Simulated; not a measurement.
## Band gap of CdO (P6₃mc, No. 186, 4 atoms in the cell; start mp-13119; a measured phase of this formula has another space group) at several levels of theory

No measured value is used here.

| level (code) | value (eV) |
|---|---|
| LDA | 0.00 |
| PBEsol | 0.00 |
| PBEsol+SOC | 0.02 (indirect) |

Computed values are for a static lattice. Levels without +SOC have no spin–orbit coupling; where heavier elements are present it shifts gaps, mostly down, and can invert bands. A gap of zero means that the bands touch or overlap; how far they overlap is not shown.  Values are at the PBEsol cell. Gaps are read only at the points of an 18×18×10 k-mesh, so the 0.02 eV with SOC may shrink or close between them and doesn't settle whether a gap opens. The program's density-functional and Hartree–Fock values are scalar-relativistic unless marked +SOC, with PAW data made under PBE.

A start named mp-… is a Materials Project structure, which need not be a measured phase.

The program is a code for electronic structure.
